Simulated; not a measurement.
# LiCl, response to strain

Take LiCl in the rock salt structure (space group Fm-3m, No. 225) as the base.

```yaml
crystal:
  lattice:
    - [0.00000, 2.57520, 2.57520]
    - [2.57520, 0.00000, 2.57520]
    - [2.57520, 2.57520, 0.00000]
  atoms:
    - { symbol: Cl, position: [0.00000, 0.00000, 0.00000] }
    - { symbol: Li, position: [0.50000, 0.50000, 0.50000] }
```

Cartesian axes are those of the cell as printed.

Strains are applied to the cell and any free atomic positions relax; under stress the whole cell relaxes.

Calculations: PBE, without spin-orbit coupling.

Candidates:
(a) uniaxial strain ε_xx = +3.76 %
(b) uniaxial stress, 2 GPa tension along x
(c) uniaxial strain ε_xx = −0.80 %
(d) uniaxial strain ε_zz = −2.49 %
(e) strain tensor (xx, yy, zz, yz, xz, xy) = (−1.63, +1.13, +1.26, +0.61, +1.45, −0.86) %

Before the change:

| Quantity | Result |
|---|---|
| Band gap | 6.26 eV |

Question: Order them by band gap, highest first.

Answer: (d) uniaxial strain ε_zz = −2.49 % (6.38 eV), (c) uniaxial strain ε_xx = −0.80 % (6.30 eV), (e) strain tensor (xx, yy, zz, yz, xz, xy) = (−1.63, +1.13, +1.26, +0.61, +1.45, −0.86) % (6.10 eV), (a) uniaxial strain ε_xx = +3.76 % (6.00 eV), (b) uniaxial stress, 2 GPa tension along x (5.92 eV)

Beyond what the load breaks, stability against distortions was not tested.
